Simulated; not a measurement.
A geometry from early in the relaxation of the (322) surface of fcc Rh in its 1x1 cell, outermost plane spacing 0.46 Å in the ideal cut.

```xyz
23
Lattice="2.7082 0.0000 0.0000 0.0000 11.1663 0.0000 0.0000 0.0000 26.5000" Properties=species:S:1:pos:R:3 pbc="T T T"
Rh     1.3541     2.3774     8.3187
Rh     0.0000     4.6055     8.7004
Rh     1.3541     6.8747     9.1500
Rh     0.0000     9.1825     9.6103
Rh     1.3541     0.3124     9.9781
Rh     0.0000     2.6139    10.4942
Rh     1.3541     4.9370    10.9594
Rh     0.0000     7.2379    11.4089
Rh     1.3541     9.5431    11.8689
Rh     0.0000     0.6716    12.3234
Rh     1.3541     2.9710    12.7803
Rh     0.0000     5.2547    13.2500
Rh     1.3541     7.5384    13.7197
Rh     0.0000     9.8378    14.1766
Rh     1.3541     0.9664    14.6311
Rh     0.0000     3.2715    15.0911
Rh     1.3541     5.5725    15.5406
Rh     0.0000     7.8956    16.0058
Rh     1.3541    10.1971    16.5219
Rh     0.0000     1.3269    16.8897
Rh     1.3541     3.6348    17.3500
Rh     0.0000     5.9039    17.7996
Rh     1.3541     8.1320    18.1813
```

Set-up: 23 atoms, 10.2 Å thick at the start (thin: gaps and levels are the slab's own); mesh 14x4x1; 0.1 eV smearing; dipole correction on; one frame; start symmetry kept, larger cells not searched; no spin, no spin-orbit, no U.

Task: Which of the free atoms feel forces over three tenths of the largest in PBE run with an electronic-structure code, and what are they?

Result: 

```csv
atom,Fx (eV/Å),Fy,Fz
Rh1,0.00,-0.09,-0.52
Rh23,0.00,0.09,0.52
Rh6,0.00,-0.06,0.29
Rh18,0.00,0.06,-0.29
Rh2,0.00,0.07,-0.19
Rh4,0.00,0.14,-0.14
Rh20,0.00,-0.14,0.14
Rh22,0.00,-0.07,0.19
Rh3,0.00,0.06,-0.19
Rh21,0.00,-0.06,0.19
Rh9,0.00,-0.03,0.18
Rh15,0.00,0.03,-0.18
Rh7,0.00,0.03,0.16
Rh17,0.00,-0.03,-0.16
```
